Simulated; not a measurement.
## fcc La (1 1 0) on Si0.875Ge0.125, ordered (1 1 0) (film strained to the substrate, started from cuts of the bulks and a machine-learned relaxation)

A periodic stack without vacuum, fcc La (1 1 0) on Si0.875Ge0.125, ordered (1 1 0) (film strained to the substrate, started from cuts of the bulks and a machine-learned relaxation): substrate slab Ge4Si24, film La12, surface cells [[0, 1], [-1, 0]] and [[0, 2], [-1, 0]], film strained by +4.1 and +4.1 %, outermost planes GeSi/GeSi and La/La as cut, which need not be the usual terminations and can put a slab off its formula.

The start was prepared with a machine-learned potential, and the result is one local minimum, with the in-plane cell held and forces under 0.04 eV/Å; the film can end far from its bulk form.

Computed with PBE (plane waves to 420 eV, PAW). Spin–orbit coupling is left out; the runs are not spin-polarised; PBE gaps are too small against experiment. Its k-point mesh 4×5×1, Fermi–Dirac width 0.05 eV.

- interface area = 42.8 Å²
- period = 23.58 Å
- gaps between the outermost planes at the two interfaces = -0.31 and 1.25 Å
- La–Si contacts across the interfaces within 1.22 times the sum of covalent radii = 35, mean 3.24 Å
- Ge–La contacts across the interfaces within 1.22 times the sum of covalent radii = 7, mean 3.23 Å

```
CELL_PARAMETERS angstrom
      7.77238    -0.01476     0.31204
     -0.00173     5.49201     0.30285
      2.91714     1.36523    23.82927
ATOMIC_POSITIONS crystal
  Ge 0.67159 0.06335 0.02043
  Si 0.17135 0.05183 0.02120
  Si 0.91710 0.81018 0.03399
  Si 0.41273 0.80985 0.03385
  Ge 0.08827 0.95606 0.18849
  Si 0.58787 0.95403 0.18944
  Si 0.12977 0.25222 0.10489
  Si 0.62816 0.24883 0.10818
  Si 0.87699 0.49540 0.10944
  Si 0.37808 0.49541 0.10945
  Si 0.33924 0.70082 0.19233
  Si 0.83357 0.70070 0.19234
  Ge 0.50751 0.86749 0.35178
  Si 0.00755 0.86882 0.35181
  Si 0.54783 0.17050 0.27036
  Si 0.04694 0.16775 0.27206
  Si 0.29515 0.41370 0.27504
  Si 0.79584 0.41375 0.27510
  Si 0.75735 0.61386 0.35916
  Si 0.25035 0.61367 0.35912
  Ge 0.93477 0.74921 0.49817
  Si 0.43276 0.76363 0.50191
  Si 0.96950 0.10610 0.42820
  Si 0.46833 0.10255 0.43083
  Si 0.71131 0.34355 0.44516
  Si 0.21102 0.34343 0.44514
  Si 0.15553 0.76986 0.56302
  Si 0.64934 0.76981 0.56304
  La 0.85497 0.70809 0.65875
  La 0.35400 0.71491 0.66041
  La 0.90920 0.25198 0.54975
  La 0.40866 0.26373 0.55030
  La 0.27644 0.64094 0.81533
  La 0.77678 0.64003 0.81452
  La 0.56150 0.17688 0.74544
  La 0.06283 0.17701 0.74544
  La 0.69901 0.56666 0.96566
  La 0.19744 0.55480 0.96755
  La 0.98255 0.09123 0.90511
  La 0.47566 0.09148 0.90519
```
